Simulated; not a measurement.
**CdSiP2: pressure series**

Start from CdSiP2 in the chalcopyrite structure (space group I-42d, No. 122; a = 5.644 Å, c = 10.500 Å).

Cell and atoms are relaxed at each pressure.

Level of theory: PBEsol (PAW, no spin-orbit coupling).

| pressure (GPa) | volume per atom (Å³/atom) |
|---|---|
| -2 | 21.447 |
| -1 | 21.167 |
| 0 | 20.905 |
| 1.8 | 20.477 |
| 4.2 | ? |
| 9 | 19.123 |
| 18 | 17.910 |

Problem. Fit the third-order Birch–Murnaghan form P(V) = (3B₀/2)[(V₀/V)^(7/3) − (V₀/V)^(5/3)]·[1 + (3/4)(B₀′ − 4)((V₀/V)^(2/3) − 1)] (squares taken in P) to the rows shown and predict the withheld row.

Solution. Least squares on the printed values gives V₀ = 20.907 Å³/atom, B₀ = 83.1 GPa, B₀′ = 4.3; this predicts 19.971 Å³/atom, and the run gives 19.970 Å³/atom, in agreement.

Load acts through the strain it causes; cell and atoms are relaxed under it. No phonon test of stability was made. Competing high-pressure phases were not computed.
